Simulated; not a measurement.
The starting structures come from a database of crystals and need not be the phases stable at ambient conditions.

Consider the following.

```xyz
10
Lattice="5.7565 0.0000 0.0000 0.1590 5.7543 0.0000 2.7988 -2.8772 4.0139" Properties=species:S:1:pos:R:3 pbc="T T T"
Sr     2.8783     0.0000     2.0069
Sr     5.8360     2.8772     2.0069
Ta     2.9577     2.8772     0.0000
Ta     0.0000     0.0000     0.0000
N      1.4789     1.4386     0.0000
N      4.4366     4.3157     0.0000
O      1.5584     4.3157     0.3578
O      7.1559    -1.4386     3.6561
O      5.5070     0.2565     2.0069
O      3.2072     2.6207     2.0069
```

Space group of this cell: I4/mcm. The cell is taken as given; by PBEsol its mean pressure is -6.7 GPa.

Transport runs along the normal of the first two printed cell vectors, the (110) plane of the conventional cell.

No gap correction and no spin-orbit coupling; mid-gap values are interpolated between computed energies.

Q: Give the band gap and the smallest decay constant κ at mid-gap that PBEsol yields.

A: Gap 0.73 eV on a 8×8×8 mesh; κ = 0.157 1/Å, at the zone centre.
